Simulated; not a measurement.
How the equilibrium volume per atom of ZrSi (model structure, within 0.1 Å of P6₃/mmc, No. 194, 8 atoms in the cell) moves with the method

No measured value is used here.

| level (code) | value (Å³/atom) |
|---|---|
| PBE | (withheld) |
| PBEsol | 20.06 |
| PBE-D3(BJ) | 19.99 |

What belongs in the gaps?


- PBE, value (Å³/atom): 20.69

The program's density-functional and Hartree–Fock values are scalar-relativistic unless marked +SOC, with PAW data made under PBE.

A model structure was made by putting elements into a prototype or built by hand; it is no filed structure, need not be a known phase, and can be a saddle point held by its symmetry.
